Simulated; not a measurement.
Consider this model of amorphous silicon nitride (Si₃₆N₄₈).

```
CELL_PARAMETERS angstrom
      9.79627     0.00000     0.00000
      0.00000     9.79627     0.00000
      0.00000     0.00000     9.79627
ATOMIC_POSITIONS crystal
  Si 0.56831 0.71705 0.63924
  Si 0.26555 0.60543 0.71957
  Si 0.08273 0.78974 0.54750
  Si 0.87456 0.22978 0.68359
  Si 0.80347 0.68567 0.44387
  Si 0.53910 0.97843 0.46489
  Si 0.50795 0.33895 0.30578
  Si 0.02287 0.19420 0.99218
  Si 0.76781 0.91778 0.69259
  Si 0.78355 0.68548 0.85988
  Si 0.73356 0.18731 0.40978
  Si 0.94486 0.39172 0.48517
  Si 0.45391 0.11284 0.90351
  Si 0.94114 0.60823 0.67477
  Si 0.57226 0.55847 0.08232
  Si 0.46482 0.25035 0.58963
  Si 0.27564 0.26381 0.12122
  Si 0.29445 0.57796 0.03165
  Si 0.74164 0.10543 0.92839
  Si 0.96305 0.95210 0.35515
  Si 0.04837 0.43655 0.17153
  Si 0.83872 0.65621 0.13789
  Si 0.52983 0.55977 0.41620
  Si 0.03098 0.17822 0.29671
  Si 0.55931 0.12315 0.19324
  Si 0.40085 0.36203 0.86597
  Si 0.83302 0.41214 0.93178
  Si 0.17526 0.28587 0.70355
  Si 0.23047 0.04395 0.52157
  Si 0.95990 0.90518 0.03413
  Si 0.34505 0.77490 0.45652
  Si 0.11802 0.73786 0.23236
  Si 0.55601 0.83969 0.91882
  Si 0.58485 0.79670 0.24231
  Si 0.05600 0.00610 0.76914
  Si 0.25158 0.82914 0.95199
  N  0.33507 0.22833 0.96211
  N  0.02128 0.33178 0.63508
  N  0.10543 0.05894 0.40105
  N  0.01827 0.35058 0.32847
  N  0.22092 0.43957 0.12284
  N  0.89101 0.04871 0.69276
  N  0.18032 0.74919 0.40145
  N  0.01312 0.87745 0.20051
  N  0.65648 0.25080 0.26892
  N  0.86627 0.53409 0.81223
  N  0.44944 0.48888 0.98038
  N  0.40455 0.21721 0.23095
  N  0.38956 0.68108 0.60817
  N  0.36921 0.94687 0.47921
  N  0.65719 0.61435 0.52707
  N  0.47474 0.39426 0.47342
  N  0.09866 0.17238 0.82741
  N  0.80446 0.29057 0.52848
  N  0.74487 0.71440 0.27721
  N  0.59084 0.12307 0.02192
  N  0.47361 0.72230 0.35779
  N  0.28669 0.19588 0.59215
  N  0.27427 0.42756 0.75669
  N  0.09456 0.90610 0.91708
  N  0.12236 0.17468 0.14038
  N  0.85723 0.76593 0.71800
  N  0.60567 0.70354 0.81319
  N  0.58167 0.13978 0.50802
  N  0.27879 0.67117 0.87923
  N  0.96416 0.35765 0.03252
  N  0.57719 0.96849 0.28330
  N  0.99885 0.60345 0.19430
  N  0.89468 0.06796 0.00838
  N  0.10859 0.65229 0.65821
  N  0.67865 0.96023 0.84549
  N  0.63153 0.87861 0.57950
  N  0.74237 0.52762 0.04174
  N  0.24755 0.73472 0.11301
  N  0.49628 0.24432 0.76911
  N  0.40071 0.93445 0.91162
  N  0.92232 0.82437 0.46894
  N  0.78897 0.26163 0.84228
  N  0.86611 0.09442 0.32686
  N  0.53573 0.50012 0.24599
  N  0.55712 0.74479 0.07570
  N  0.84794 0.77054 0.00410
  N  0.14683 0.93333 0.63638
  N  0.91338 0.56030 0.50305
```

Methods: PBE, scalar-relativistic without spin-orbit coupling; r2SCAN, scalar-relativistic without spin-orbit coupling; HSE06, scalar-relativistic without spin-orbit coupling. Neutral PBE cell, which sets geometry, pressure and energy: sampling: a 2×2×2 Γ-centred mesh; Fermi-Dirac width 0.02 eV; no spin polarisation. Exact exchange is cut at the faces of this 10 Å cell, which leaves hybrid gaps a finite-size error.

A CHGNet melt-quench gave the starting glass, which DFT then relaxed. N atoms were pushed apart during the dynamics, to hinder bonds among them. The hot cell started wider than the set density and was brought back towards it in steps. It is the lowest in DFT energy of 2 quenches. It is a model cell: composition and starting density were chosen by hand, and all elements were melted together. No dispersion term was used. A short ab initio anneal came between quench and relaxation. The quench was far faster than any real one, so the model tends to hold more defects than a real film. One small periodic cell is one sample of the glass; other quenches scatter about these values. The volume was free in the relaxation, at fixed shape.

Problem. Give the pressure, the energy against reference phases and the spacing of the highest filled and lowest empty levels.

Solution. 
```json
{
 "Pressure on a 2×2×2 Γ-centred mesh": "0.11 GPa",
 "Largest force and stress component on that mesh (the relaxation ran on the zone centre alone)": "0.09 eV/Å and 2.2 GPa",
 "Energy relative to beta Si3N4 (lowest mix at this level among the phases computed, not always the ambient ones)": "0.238 eV/atom",
 "Level gap on a 2×2×2 Γ-centred mesh (PBE)": "3.28 eV",
 "Level gap at the zone centre (PBE)": "3.37 eV",
 "Level gap at the zone centre (r2SCAN)": "3.85 eV",
 "Level gap at the zone centre (HSE06)": "4.81 eV",
 "Distance between the nearest levels spread over more than a fifth of the atoms or a third of the atoms of their main element (six at least) (PBE, zone centre)": "3.55 eV"
}
```

Problem. At PBE and the zone centre, how localised are the states just below and above the Fermi level (participation number: the atoms over which a state spreads)?

Solution. The highest filled state is spread over 9.7 atoms' worth, largest on N79, with weights by element (charge in smoothed Voronoi cells) N 0.91, Si 0.09. The lowest empty state is spread over 34.3 atoms' worth, largest on Si13, with weights by element (charge in smoothed Voronoi cells) N 0.54, Si 0.46.

At PBE the levels at the filled edge of the gap are localised (band-tail or defect states).

Bonds are counted up to Si-Si 2.60 Å, Si-N 2.04 Å, N-N 1.70 Å. Two cations that share two anions don't count as bonded, nor two that share one unless they lie closer than Si-Si 2.38 Å.

Added carriers, by PBE, scalar-relativistic without spin-orbit coupling on the zone centre alone. Charged cells keep the cell fixed and stand in a uniform background, with no image correction, at a width of 0.01 eV; where the count is odd the moment is locked at 1 μB, unless the neutral cell bore moments. Each starts from the undistorted neutral geometry alone. PBE's self-interaction favours spread-out carriers, so it can miss traps that a hybrid finds.

Problem. What happens at PBE when the cell takes an extra electron and the atoms relax?

Solution. Relaxation lowers the charged cell by 0.64 eV. The largest moves are N75 0.79 Å, Si16 0.19 Å, N76 0.18 Å, N52 0.16 Å. The level that holds the added charge spreads over 4.5 atoms' worth, most on Si13 (weight 0.42): a localised (trapped) carrier, which neighbours of that atom can share. Bonds broken: Si13-N75. Made neutral again at that geometry, the cell lies +1.46 eV from the neutral start.

Problem. What happens at PBE when the cell takes a hole and the atoms relax?

Solution. Relaxation lowers the charged cell by 0.08 eV. The largest moves are N84 0.07 Å, N51 0.06 Å, N70 0.04 Å, Si5 0.04 Å. The level that was emptied spreads over 7.6 atoms' worth, most on N51 (weight 0.28): a partly localised carrier. No bond crosses its cut-off with a change of over 0.15 Å. Made neutral again at that geometry, the cell lies +0.15 eV from the neutral start.
